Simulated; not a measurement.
Consider this model of liquid or glassy (it is in mid-quench) Hf$_{18}$O$_{38}$Ge. The frame is taken from the quench, at a set temperature of 2392 K (mean kinetic temperature of the ramp that ends there 2841 K), run with the CHGNet potential and a short-range wall. O atoms were pushed apart under 1.9 Å during the dynamics, to hinder bonds among them. The volume is set by the preparation, not predicted. It is a model cell: composition and starting density were chosen by hand, and all elements were melted together. The stretch lasted under a few ps.

```yaml
crystal:
  lattice:
    - [9.05081, 0.00000, 0.00000]
    - [0.00000, 9.05081, 0.00000]
    - [0.00000, 0.00000, 9.05081]
  atoms:
    - { symbol: Hf, position: [0.59495, 0.87579, 0.23850] }
    - { symbol: Hf, position: [0.79038, 0.57282, 0.25695] }
    - { symbol: Hf, position: [0.43582, 0.37812, 0.85701] }
    - { symbol: Hf, position: [0.04707, 0.81579, 0.12206] }
    - { symbol: Hf, position: [0.77656, 0.66959, 0.76787] }
    - { symbol: Hf, position: [0.57289, 0.17237, 0.51126] }
    - { symbol: Hf, position: [0.29931, 0.98089, 0.31475] }
    - { symbol: Hf, position: [0.41509, 0.65464, 0.04323] }
    - { symbol: Hf, position: [0.62248, 0.95756, 0.91550] }
    - { symbol: Hf, position: [0.85968, 0.12728, 0.25878] }
    - { symbol: Hf, position: [0.78688, 0.32740, 0.86982] }
    - { symbol: Hf, position: [0.49382, 0.58694, 0.47492] }
    - { symbol: Hf, position: [0.10287, 0.57811, 0.82719] }
    - { symbol: Hf, position: [0.93956, 0.32794, 0.54271] }
    - { symbol: Hf, position: [0.09871, 0.16868, 0.97377] }
    - { symbol: Hf, position: [0.92560, 0.99218, 0.60523] }
    - { symbol: Hf, position: [0.12310, 0.66481, 0.48191] }
    - { symbol: Hf, position: [0.23563, 0.41035, 0.17227] }
    - { symbol: O, position: [0.47499, 0.85420, 0.44289] }
    - { symbol: O, position: [0.12957, 0.04958, 0.14890] }
    - { symbol: O, position: [0.95177, 0.75312, 0.61610] }
    - { symbol: O, position: [0.82121, 0.50944, 0.05167] }
    - { symbol: O, position: [0.75278, 0.32224, 0.30886] }
    - { symbol: O, position: [0.13186, 0.41018, 0.97662] }
    - { symbol: O, position: [0.49869, 0.09139, 0.26081] }
    - { symbol: O, position: [0.74001, 0.88628, 0.76325] }
    - { symbol: O, position: [0.64887, 0.63179, 0.60198] }
    - { symbol: O, position: [0.65030, 0.51739, 0.86446] }
    - { symbol: O, position: [0.72305, 0.02698, 0.41268] }
    - { symbol: O, position: [0.88677, 0.49834, 0.76465] }
    - { symbol: O, position: [0.52593, 0.39344, 0.57850] }
    - { symbol: O, position: [0.24710, 0.74155, 0.66292] }
    - { symbol: O, position: [0.05122, 0.49196, 0.33326] }
    - { symbol: O, position: [0.95707, 0.16724, 0.78421] }
    - { symbol: O, position: [0.75144, 0.97578, 0.09785] }
    - { symbol: O, position: [0.42972, 0.41949, 0.07737] }
    - { symbol: O, position: [0.12238, 0.98750, 0.71462] }
    - { symbol: O, position: [0.30509, 0.22079, 0.88216] }
    - { symbol: O, position: [0.26782, 0.23050, 0.27231] }
    - { symbol: O, position: [0.60858, 0.76086, 0.06733] }
    - { symbol: O, position: [0.16277, 0.64608, 0.14744] }
    - { symbol: O, position: [0.99185, 0.11132, 0.45232] }
    - { symbol: O, position: [0.10858, 0.47175, 0.65429] }
    - { symbol: O, position: [0.30475, 0.54841, 0.40674] }
    - { symbol: O, position: [0.85895, 0.51391, 0.47555] }
    - { symbol: O, position: [0.88220, 0.21952, 0.03200] }
    - { symbol: O, position: [0.97636, 0.73098, 0.92322] }
    - { symbol: O, position: [0.76253, 0.22425, 0.62091] }
    - { symbol: O, position: [0.40752, 0.06694, 0.59493] }
    - { symbol: O, position: [0.58427, 0.17189, 0.86714] }
    - { symbol: O, position: [0.56813, 0.60916, 0.25784] }
    - { symbol: O, position: [0.39530, 0.85517, 0.14146] }
    - { symbol: O, position: [0.34229, 0.58375, 0.83163] }
    - { symbol: O, position: [0.11699, 0.86327, 0.37987] }
    - { symbol: O, position: [0.39614, 0.89543, 0.85316] }
    - { symbol: O, position: [0.84814, 0.77742, 0.27137] }
    - { symbol: Ge, position: [0.31093, 0.93051, 0.68320] }
```

All values below come from PBE, scalar-relativistic without spin-orbit coupling (plane waves to 420 eV, PAW). Sampling: the zone centre alone; Fermi-Dirac width 0.1 eV; no spin polarisation.

### Question
What static pressure (without the ions' kinetic part) does the frame have on this sampling and cutoff?

### Answer
5.41 GPa

### Question
List the forces that the calculation returns.

### Answer

| atom | Fx | Fy | Fz |
|---|---|---|---|
| Hf1 | 2.06 | 2.12 | 6.46 |
| Hf2 | 1.66 | -4.80 | -0.75 |
| Hf3 | 2.00 | -0.34 | -2.11 |
| Hf4 | -3.56 | -0.99 | 0.66 |
| Hf5 | -1.94 | 1.02 | -1.00 |
| Hf6 | 0.74 | 2.41 | -2.47 |
| Hf7 | 2.34 | 3.17 | -0.36 |
| Hf8 | 1.74 | 0.62 | -0.86 |
| Hf9 | -3.07 | 2.09 | 0.76 |
| Hf10 | -2.82 | 2.20 | -0.76 |
| Hf11 | -0.82 | 0.98 | 1.01 |
| Hf12 | 1.74 | 1.03 | -0.79 |
| Hf13 | 1.57 | 0.73 | 1.06 |
| Hf14 | 1.11 | 5.21 | -0.74 |
| Hf15 | 0.49 | 2.26 | -5.52 |
| Hf16 | -0.75 | -3.39 | 4.82 |
| Hf17 | -1.94 | -2.77 | 0.13 |
| Hf18 | -2.76 | 1.06 | 5.66 |
| O19 | -1.59 | -1.43 | -1.63 |
| O20 | -1.96 | -3.83 | -0.22 |
| O21 | -0.20 | 1.21 | -0.02 |
| O22 | 0.79 | -0.54 | 1.63 |
| O23 | 1.48 | -3.46 | 0.27 |
| O24 | -1.19 | -1.40 | 0.23 |
| O25 | -0.10 | -1.10 | 1.34 |
| O26 | 0.77 | 2.64 | -1.21 |
| O27 | 1.52 | 2.79 | 1.77 |
| O28 | -4.39 | -2.50 | 0.45 |
| O29 | 1.14 | -0.61 | -0.08 |
| O30 | 3.28 | -5.04 | -0.05 |
| O31 | -1.38 | -3.16 | 0.08 |
| O32 | 0.13 | -0.14 | -2.28 |
| O33 | 0.99 | -1.26 | -1.55 |
| O34 | -0.04 | 0.99 | -0.20 |
| O35 | 1.02 | 1.97 | 0.78 |
| O36 | 0.90 | 1.94 | -0.66 |
| O37 | 1.07 | 0.34 | -0.16 |
| O38 | -2.48 | -1.85 | 0.43 |
| O39 | -0.96 | -0.84 | 0.48 |
| O40 | 1.00 | -1.79 | -7.01 |
| O41 | 2.94 | 0.51 | -1.57 |
| O42 | 1.31 | 3.19 | -3.28 |
| O43 | 1.18 | -2.09 | -4.08 |
| O44 | -3.28 | -0.21 | -1.37 |
| O45 | -1.12 | -0.56 | 0.65 |
| O46 | 1.65 | -0.82 | 2.94 |
| O47 | 0.23 | 2.60 | 1.65 |
| O48 | -0.63 | -0.69 | 0.46 |
| O49 | -0.64 | 1.25 | -0.62 |
| O50 | 1.79 | 1.67 | 0.11 |
| O51 | -0.62 | -0.07 | 1.83 |
| O52 | -4.00 | 1.37 | 1.70 |
| O53 | 0.54 | -1.01 | 3.01 |
| O54 | 0.98 | -0.20 | -1.08 |
| O55 | 2.15 | 0.06 | 1.31 |
| O56 | 2.05 | 1.65 | -1.28 |
| Ge57 | -2.13 | -2.24 | 2.01 |
(forces in eV/Å)
